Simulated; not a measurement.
**TaSi2, point defects**

The parent structure is an 18-atom supercell of TaSi$_{2}$ (space group P6_222, No. 180; a = 4.7597 Å, c = 6.5615 Å) at its relaxed geometry.

One neutral defect a cell, atoms relaxed at fixed cell.

All numbers come from PBEsol, PAW, 420 eV (no SOC), earlier PAW set.

| change | pressure | largest displacement of a host atom from its site in the perfect cell |
|---|---|---|
| perfect supercell | 0.0 GPa | – |
| Ta on a Si site (antisite) | 6.3 GPa | 0.12 Å |
| Si vacancy, unshaken start | -1.5 GPa | 0.13 Å |
| Si interstitial (started 1.71 Å from the nearest host atom) | 14.7 GPa | 0.66 Å |
| W on a Ta site | -2.3 GPa | 0.02 Å |
| Ta vacancy | ? | ? |

Task: Some entries are withheld; estimate them.

Result: 
- Ta vacancy, pressure: -3.2 GPa
- Ta vacancy, largest displacement of a host atom from its site in the perfect cell: 0.15 Å

In so small a cell the defect repeats every few ångströms: this is an ordered compound, not a dilute defect. The Si vacancy started with the host atoms on their perfect sites, which leaves no symmetry in this supercell (P1); the other defects started slightly shaken. The final runs are not spin-polarised. An odd electron count without spin: Ta7Si11, Ta5WSi12 and Ta5Si12.
